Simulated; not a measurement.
The reference is a 12-atom supercell of Pb in the fcc (Cu type) structure (space group Fm-3m, No. 225; a = 4.931 Å) at its relaxed geometry.

Calculations: PBEsol (PAW, without spin-orbit coupling).

Base values:

| Item | Result |
|---|---|
| Mean distance from the defect site to its nearest host atoms | 349 pm |

Now apply this change: one Pb atom is replaced by Tl, atoms relaxed at fixed cell, starting from a slightly rattled geometry.

Tabulated Pauling electronegativity and covalent radius: Pb 2.33, 1.46 Å; Tl 1.62, 1.45 Å.

Task: Predict the new mean distance from the defect site to its nearest host atoms.

Result: The mean distance from the defect site to its nearest host atoms remains 349 pm.

Task: How does this affect the largest displacement of a host atom from its site in the perfect cell?

Result: The largest displacement of a host atom from its site in the perfect cell amounts to 0.01 Å.

In so small a cell the defect repeats every few ångströms: this is an ordered compound, not a dilute defect. The defect cell is not spin-polarised.
